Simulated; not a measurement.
**ZrC, response to strain**

The parent structure is ZrC in the rock salt structure (space group Fm-3m, No. 225; a = 4.709 Å; relaxed with 0.1 eV smearing). Axes: x, y, z lie along the cube axes.

Strains are applied to the cell and any free atomic positions relax.

Level of theory: PBE, PAW, 420 eV (no SOC).

Candidates:
(a) uniaxial strain ε_zz = +2.50 %
(b) uniaxial strain ε_zz = +3.00 %
(c) uniaxial strain ε_zz = −3.00 %

Notes on the quantities. energy relative to the base: free energy F.

Order them by energy relative to the base, lowest first.

(a) uniaxial strain ε_zz = +2.50 % (+11 meV/atom), (b) uniaxial strain ε_zz = +3.00 % (+15 meV/atom), (c) uniaxial strain ε_zz = −3.00 % (+19 meV/atom)

Whether these cells are dynamically stable was not tested. The final runs are not spin-polarised.
